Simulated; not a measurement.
# A computed series for BaZrO3: response to strain

The parent structure is BaZrO3 in the cubic perovskite structure (space group Pm-3m, No. 221).

```xyz
5
Lattice="4.2272 0.0000 0.0000 0.0000 4.2272 0.0000 0.0000 0.0000 4.2272" Properties=species:S:1:pos:R:3 pbc="T T T"
Ba     0.0000     0.0000     0.0000
Zr     2.1136     2.1136     2.1136
O      2.1136     0.0000     2.1136
O      0.0000     2.1136     2.1136
O      2.1136     2.1136     0.0000
```

Cartesian axes are those of the cell as printed.

Strains are applied to the cell and any free atomic positions relax.

Method: PBE/PAW, no spin-orbit coupling.

Notes on the quantities. energy relative to the base: free energy F; pressure: mean of the normal stresses, compression positive.

```tsv
change	volume per atom	energy relative to the base	smallest direct gap	pressure
base	15.11 Å³	0 meV/atom	3.40 eV	0.01 GPa
uniaxial strain ε_zz = +0.60 %	15.20 Å³	+0.5 meV/atom	3.39 eV	-0.87 GPa
uniaxial strain ε_zz = +1.20 %	15.29 Å³	+1.8 meV/atom	3.37 eV	-1.70 GPa
uniaxial strain ε_zz = +1.80 %	15.38 Å³	+4.1 meV/atom	3.35 eV	-2.48 GPa
uniaxial strain ε_zz = +2.40 %	15.47 Å³	[?]	[?]	-3.23 GPa
uniaxial strain ε_zz = +3.00 %	15.56 Å³	+11 meV/atom	3.31 eV	-3.94 GPa
```

Task: Fill in the withheld entries from the trend.

Result: 
- uniaxial strain ε_zz = +2.40 %, energy relative to the base: +7.2 meV/atom
- uniaxial strain ε_zz = +2.40 %, smallest direct gap: 3.33 eV

Stability against distortions was not tested.
